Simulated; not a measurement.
Carrier properties of C under load (space group I4_1/amd)

Data:

```xyz
2
Lattice="0.0000 1.7904 1.6849 1.7904 0.0000 1.6849 1.7904 1.7904 0.0000" Properties=species:S:1:pos:R:3 pbc="T T T"
C      0.0000     0.0000     0.0000
C      0.8952     0.8952     0.8425
```

The numbers are results of PBE, rigid bands (plane waves, PAW, scalar-relativistic), not measurements. Condition of this run: uniaxial stress along [001] of 55 GPa (compression positive) (the target of the relaxation). How the cell was made: cell and atoms relaxed with PBEsol, then loaded as said.

```json
{
 "band_gap": "2.67 eV",
 "electron conductivity mass (300 K, dilute)": "0.29 (x), 0.29 (y), 1.48 (z) mₑ",
 "hole conductivity mass (300 K, dilute)": "0.27 (x), 0.27 (y), 0.65 (z) mₑ",
 "effective density of states N_c (300 K)": "1.8e19 cm⁻³",
 "effective density of states N_v (300 K)": "5.3e18 cm⁻³",
 "density_of_states_mass_electrons": "0.81 mₑ",
 "density_of_states_mass_holes": "0.35 mₑ",
 "Seebeck coefficient, n-type 1e19 cm⁻³, 300 K": "-269 μV/K",
 "best n-type power factor at 300 K for τ = 10 fs (best axis; densities from 1e16 to 1e21 cm⁻³ tried, whether or not they can be reached)": "9.8 μW/(cm·K²) at 1e20 cm⁻³",
 "Seebeck coefficient, p-type 1e19 cm⁻³, 300 K": "172 μV/K",
 "best p-type power factor at 300 K for τ = 10 fs (best axis; densities from 1e16 to 1e21 cm⁻³ tried, whether or not they can be reached)": "3.1 μW/(cm·K²) at 3e19 cm⁻³"
}
```

Rigid bands; masses and Seebeck coefficients take one relaxation time τ for all states and one kind of carrier; polarons and phonon drag are left out. Spin-orbit coupling is left out. Geometry: cell and atoms relaxed with PBEsol.
